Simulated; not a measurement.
Input and output of a self-consistent single point for Ga2O3 (P1, 10 atoms in the cell) (unnamed code).

Method of the run: PBE0, PAW files made with PBE (plane waves; the unnamed code).

```
CELL_PARAMETERS angstrom
      2.49870     1.44263     4.48355
     -2.49870     1.44263     4.48355
      0.00000    -2.88525     4.48355
ATOMIC_POSITIONS crystal
  Ga 0.85643 0.85919 0.85097
  Ga 0.14116 0.14536 0.14669
  Ga 0.64003 0.64157 0.64182
  Ga 0.35870 0.35585 0.35365
  O  0.74977 0.45131 0.04938
  O  0.24988 0.55887 0.94851
  O  0.05524 0.74755 0.45138
  O  0.94728 0.25098 0.55114
  O  0.44594 0.05027 0.75500
  O  0.55558 0.93905 0.25147
```

Reference input (self-consistent single point, DFT, PBE0, plane waves, PAW files made with PBE): basis.ecutwfc = 30.9 Ry; kpoints.mp_grid.grid = 3 3 3; hamiltonian.xc = pbe0; hamiltonian.pseudopotentials = {kind: paw} (the program's default PAW files); scf.occupations.method = fixed. This run's input differs from it in these lines:

Unnamed-code input:
```diff
@@ -19,3 +19,3 @@
 kpoints:
-  mp_grid: { grid: [3, 3, 3] }
+  mp_grid: { grid: [4, 4, 4] }
 hamiltonian:
```

Output, abridged:

```
   [... inner SCF lines left out ...]
SCF 1 stopped early in 5 iterations: F = -18539.747771 eV  dr2 = 7.73e-4
Functional: x = 0.75 pbe(κ = 0.804, μ = 0.2195149727645171) + 0.25 exact, c = pbe(β = 0.06672455060314922)
Exchange kernel: α = 0.2500, full range, Wigner–Seitz truncation, v(0) = 11700.2745 eV·Å³, q-mesh 4×4×4, nearest image of the exchange supercell L = 19.99 Å, …
SCF 2 stopped early in 7 iterations: F = -18541.805918 eV  dr2 = 1.29e-5
hybrid outer 1: dexx = +6.372e-2 eV, tail = 2.80e-4 eV
   [... lines left out ...]
hybrid outer 2: dexx = +5.023e-6 eV, tail = 1.34e-7 eV, Δε = 3.21e-3 eV (about 8.88e-5 eV left of the loop's levels), ΔF = 4.02e-3 eV/Å (tail 9.43e-4)
Exchange kernel: α = 0.2500, full range, Wigner–Seitz truncation, v(0) = 11700.2745 eV·Å³, q-mesh 4×4×4, nearest image of the exchange supercell L = 19.99 Å, …
SCF 4 converged in 2 iterations: F = -18541.804363 eV  dr2 = 9.09e-10
hybrid outer 3: dexx = +4.891e-9 eV, tail = 2.02e-9 eV, Δε = 1.02e-4 eV (about 1.42e-5 eV left of the loop's levels), ΔF = 5.88e-5 eV/Å (tail 6.48e-5)
solve of the band table under the exchange operator …
hybrid SCF converged: 3 outer / 15 inner (+5 warm-up), last move |dexx| = 4.89e-9 eV, tail = 2.02e-9 eV
Stability not checked (fock_operator)
Free energy (F): -18541.804363 eV
Frozen-core exchange: fock
Internal energy: -18541.804363 eV  (E = F + TS)
E sigma→0 (E₀):  -18541.804363 eV
Fermi energy:    7.468922 eV
--- Forces (eV/Å), atoms counted from 1 ---
   [... lines left out ...]
  atom  10  O     -0.38559666     0.25383556     0.20582106
--- Stress (GPa, compression-positive) ---
       -2.139370      -0.065978      -0.091947
       -0.065978      -0.947864       0.399694
       -0.091947       0.399694      -1.493582
  P = ⅓ Tr σ = -1.5269 GPa (-15.269 kbar)
  The stress holds the Pulay correction. Without it, at fixed plane waves, as pw.x and ABINIT print it: P = -1.9363 GPa
```

The run converged, with 20 iterations in all over 4 SCF loops. Against the reference run the free energy stays essentially unchanged (within 1 meV/atom), the pressure hardly changes (-1.55 to -1.53 GPa), the largest force moves little (0.622 to 0.621 eV/Å) and the gap on the mesh goes from 5.307 to 5.273 eV.

The starting cell comes from a database of computed structures (which also holds hypothetical and non-ambient phases and stackings), without a prior relaxation at this level. Its atoms were displaced at random from the sites of space group no. 167. The unnamed code's pressure includes its estimate of the finite-basis (Pulay) stress.

Cost on one core of a shared machine: roughly 4 min.
